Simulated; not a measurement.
Start of a relaxation of fluorite-type NiSi2 (0 0 1) on zinc-blende GaP (0 0 1) (film strained to the substrate, started from cuts of the bulks and a machine-learned relaxation; slabs Ga6P5 and Ni4Si8, which can lie off the formulas), prepared with a machine-learned potential:

```
CELL_PARAMETERS angstrom
      3.89423     0.00000     0.07373
      0.00000     3.89423     0.03182
      1.52837     1.54677    26.56437
ATOMIC_POSITIONS crystal
  Ga 0.10253 0.99221 0.12307
  Ga 0.66936 0.53492 0.01929
  Ga 0.97743 0.89075 0.33014
  Ga 0.53362 0.44167 0.22661
  Ga 0.88638 0.79400 0.53610
  Ga 0.43071 0.34217 0.43303
  P  0.14363 0.51496 0.07214
  P  0.00582 0.41483 0.27833
  P  0.57332 0.96571 0.17465
  P  0.90576 0.31730 0.48573
  P  0.45152 0.86544 0.38221
  Ni 0.93670 0.15115 0.77288
  Ni 0.49853 0.70108 0.67477
  Ni 0.77160 0.05989 0.96556
  Ni 0.34652 0.60524 0.86846
  Si 0.43820 0.17847 0.72195
  Si 0.93997 0.67305 0.72608
  Si 0.99814 0.73512 0.62411
  Si 0.37747 0.22958 0.62710
  Si 0.29521 0.08033 0.92275
  Si 0.81850 0.57978 0.92168
  Si 0.87134 0.62846 0.82207
  Si 0.39455 0.12628 0.82404
```

Method: PBE (plane waves to 420 eV, PAW). Spin–orbit coupling is left out; the runs are not spin-polarised. Its k-point mesh 8×8×1, Fermi–Dirac width 0.05 eV.

Held fixed: cell quantities a, b, gamma; free forces relaxed under 0.04 eV/Å.

Problem. What does it relax into, and how much energy is released?

Solution. The energy falls by 0.845 eV, and the end has space group P1.

```
CELL_PARAMETERS angstrom
      3.89285     0.00043     0.12716
      0.00325     3.89321    -0.09425
      1.89247     0.68764    26.56554
ATOMIC_POSITIONS crystal
  Ga 0.14646 0.03295 0.12700
  Ga 0.71967 0.53646 0.02328
  Ga 0.99815 0.02892 0.33485
  Ga 0.57228 0.53069 0.23097
  Ga 0.83197 0.02771 0.54453
  Ga 0.42853 0.52767 0.43863
  P  0.18304 0.53387 0.07513
  P  0.03531 0.52976 0.28323
  P  0.60934 0.03164 0.17938
  P  0.89089 0.52797 0.49129
  P  0.46128 0.02831 0.38704
  Ni 0.90189 0.03994 0.76854
  Ni 0.45995 0.54286 0.66850
  Ni 0.76436 0.03690 0.96358
  Ni 0.33226 0.54020 0.86798
  Si 0.43734 0.04279 0.71895
  Si 0.92374 0.54166 0.71842
  Si 0.98311 0.54201 0.61984
  Si 0.36436 0.04291 0.61310
  Si 0.29523 0.03948 0.92074
  Si 0.79521 0.53721 0.91985
  Si 0.86703 0.53976 0.81879
  Si 0.36540 0.04075 0.81914
```
